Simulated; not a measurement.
Cell and atoms of liquid or glassy (it is in mid-quench) Si₂₄O₄₇F₂: The frame is taken from the quench, at a set temperature of 1440 K (mean kinetic temperature of the ramp that ends there 1455 K), run with the CHGNet potential and a short-range wall. O and F atoms were pushed apart under 1.9 Å during the dynamics, to hinder bonds among them. The volume is set by the preparation, not predicted. It is a model cell: composition and starting density were chosen by hand, and all elements were melted together. The stretch lasted under a few ps.

```
CELL_PARAMETERS angstrom
     10.34942     0.00000     0.00000
      0.00000    10.34942     0.00000
      0.00000     0.00000    10.34942
ATOMIC_POSITIONS crystal
  Si 0.45923 0.07221 0.76326
  Si 0.78283 0.47065 0.55917
  Si 0.54793 0.79982 0.69794
  Si 0.22121 0.89470 0.33433
  Si 0.29238 0.76060 0.57996
  Si 0.83510 0.74613 0.10757
  Si 0.80904 0.73941 0.62978
  Si 0.93872 0.83412 0.37600
  Si 0.18966 0.94656 0.80591
  Si 0.05242 0.11270 0.39040
  Si 0.89948 0.92013 0.88587
  Si 0.04613 0.33671 0.57289
  Si 0.57395 0.32848 0.74336
  Si 0.56679 0.46509 0.37421
  Si 0.30163 0.89384 0.06807
  Si 0.69258 0.27497 0.20962
  Si 0.64960 0.12601 0.94577
  Si 0.93394 0.43932 0.08315
  Si 0.17868 0.39551 0.27455
  Si 0.11988 0.35029 0.87990
  Si 0.40879 0.46039 0.94795
  Si 0.54126 0.71888 0.00826
  Si 0.28690 0.21404 0.05222
  Si 0.35986 0.52972 0.40669
  O  0.22582 0.85377 0.93200
  O  0.91501 0.84731 0.01436
  O  0.47191 0.43145 0.80583
  O  0.66290 0.76259 0.59280
  O  0.30185 0.04920 0.08664
  O  0.92206 0.61331 0.08904
  O  0.86966 0.84207 0.74105
  O  0.93895 0.98870 0.41815
  O  0.32013 0.86538 0.47262
  O  0.10773 0.34746 0.71452
  O  0.22798 0.26927 0.19038
  O  0.92043 0.74399 0.49834
  O  0.08728 0.80719 0.33543
  O  0.42232 0.73139 0.66251
  O  0.46240 0.39924 0.47638
  O  0.78592 0.36672 0.11223
  O  0.70119 0.49835 0.43087
  O  0.58920 0.74280 0.84348
  O  0.47842 0.58393 0.01387
  O  0.77128 0.02647 0.90827
  O  0.66936 0.27117 0.85737
  O  0.84298 0.79713 0.26365
  O  0.04241 0.43325 0.19886
  O  0.14555 0.37819 0.43027
  O  0.26020 0.81853 0.20803
  O  0.26589 0.61925 0.50531
  O  0.91646 0.40457 0.52358
  O  0.68478 0.72556 0.07518
  O  0.49459 0.19728 0.67911
  O  0.63398 0.17867 0.09783
  O  0.82612 0.58235 0.66698
  O  0.23856 0.46703 0.92035
  O  0.54093 0.95765 0.70354
  O  0.60450 0.38465 0.25017
  O  0.49440 0.60595 0.35953
  O  0.40461 0.31189 0.02526
  O  0.29298 0.49854 0.26805
  O  0.18284 0.20593 0.91920
  O  0.04145 0.18532 0.52448
  O  0.19506 0.82942 0.68148
  O  0.68783 0.36697 0.64140
  O  0.32462 0.00314 0.75812
  O  0.99309 0.37890 0.94881
  O  0.19935 0.04623 0.34497
  O  0.45476 0.83953 0.08270
  O  0.49270 0.08122 0.91853
  O  0.04350 0.99394 0.84116
  F  0.98589 0.20631 0.27237
  F  0.73644 0.19042 0.32036
```

All values below come from PBE, scalar-relativistic without spin-orbit coupling (plane waves to 420 eV, PAW). Sampling: the zone centre alone; Fermi-Dirac width 0.1 eV; no spin polarisation.

What static pressure (without the ions' kinetic part) does the frame have on this sampling and cutoff?

-2.20 GPa

Which atoms bear the largest forces, and how large is the r.m.s. force component?

Si16 (6.81 eV/Å along [0.30, -0.13, -0.95]), Si20 (6.69 eV/Å along [0.91, 0.06, -0.42]), Si22 (6.39 eV/Å along [0.36, 0.89, -0.30]), Si11 (6.32 eV/Å along [-0.14, 0.43, -0.89]), Si7 (4.74 eV/Å along [1.00, -0.04, -0.04]), Si9 (4.73 eV/Å along [-0.09, -0.96, -0.26]), O36 (4.68 eV/Å along [-0.66, -0.13, 0.74]), Si21 (4.65 eV/Å along [-0.75, -0.63, -0.20]). The r.m.s. component is 1.84 eV/Å.
